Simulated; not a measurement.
The structure below was relaxed with PBE, no SOC, at pressure 1.8 GPa.

```xyz
2
Lattice="3.1790 0.0000 0.0000 0.0000 3.1790 0.0000 0.0000 0.0000 3.1790" Properties=species:S:1:pos:R:3 pbc="T T T"
Ti     0.0000     0.0000     0.0000
As     1.5895     1.5895     1.5895
```

Find the space group and the Wyckoff positions.

Space group Pm-3m (No. 221); a = b = c = 3.179 Å, α = β = γ = 90.00°

```
atom  site  symmetry       x       y       z
----  ----  --------  ------  ------  ------
Ti      1a      m-3m  0.0000  0.0000  0.0000
As      1b      m-3m  0.5000  0.5000  0.5000
```

Describe the coordination.

The crystal has 2 atoms in its conventional cell. Cell: a = 3.1790 Å, b = 3.1790 Å, c = 3.1790 Å, α = 90.00°, β = 90.00°, γ = 90.00°. Ti is coordinated by 8 As at 2.753 Å and 6 Ti at 3.179 Å. As is coordinated by 8 Ti at 2.753 Å and 6 As at 3.179 Å. (Neighbours: up to the widest gap in distance over summed covalent radii, below 1.35, at either atom; Ti-Ti and As-As contacts are counted.)

Load acts through the strain it causes; cell and atoms are relaxed under it. Whether these cells are dynamically stable was not tested. All final runs are without spin polarisation. The cell was made from TiAs in the CsCl type structure (space group Pm-3m, No. 221; a hypothetical phase, not in the database extracts checked) by this change: pressure 1.8 GPa. TiAs has a high density of states at the Fermi level and may be magnetic at this level.
